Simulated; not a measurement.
This concerns the formation energy of MgCu3H (anti-perovskite, Pm-3m) from the elements. Reaction: Mg (hcp) + 3 Cu (fcc) + 1/2 H2 (gas) → MgCu3H (anti-perovskite). The sign is products less reactants. The value is per atom of the solid.

MgCu3H (anti-perovskite, Pm-3m), 5 atoms in the cell; this is a structure built by hand that this text hasn't matched to a measured one; spin state with PBE: run without spin, k-point mesh 14×14×14 on the run's own vectors.
```xyz
5
Lattice="3.8412 0.0000 0.0000 0.0000 3.8412 0.0000 0.0000 0.0000 3.8412" Properties=species:S:1:pos:R:3 pbc="T T T"
Mg     0.0000     0.0000     0.0000
Cu     1.9206     1.9206     0.0000
Cu     1.9206     0.0000     1.9206
Cu     0.0000     1.9206     1.9206
H      1.9206     1.9206     1.9206
```

Mg (hcp, P6₃/mmc), 2 atoms in the cell, k-point mesh 24×24×12 on the run's own vectors. Conventional cell: a = b = 3.195 Å, c = 5.196 Å, α = β = 90.00°, γ = 120.00°.

Cu (fcc, Fm-3m), 1 atom in the cell; spin state with PBE: run without spin, k-point mesh 28×28×28 on the run's own vectors. Conventional cell: a = 3.629 Å, b = 3.629 Å, c = 3.629 Å, α = 90.00°, β = 90.00°, γ = 90.00°.

An isolated H2 molecule (singlet) in a box of 11 × 11 × 13 Å.

All numbers come from an electronic-structure code, plane waves with PAW, its PAW set soft_1, cutoff 500 eV. The structures are at rest with PBE; other levels are single points on them. Neutral cells; Fermi-Dirac smearing of at most 0.10 eV in the solids, energies taken to zero width. The lattices are those relaxed with PBE, so at other levels the solids can be strained. A dispersion term (D3(BJ), or D4 for r2SCAN) was computed beside these levels and is taken off wherever the name lacks it. Space groups of crystals are read within 0.01 Å. No zero-point or thermal terms. The structures are the rest points that the relaxations reached, not proven lowest.

**Question.** What is the computed value (r2SCAN)?

**Answer.** 0.08 eV/atom, for Mg (hcp) + 3 Cu (fcc) + 1/2 H2 (gas) → MgCu3H (anti-perovskite).
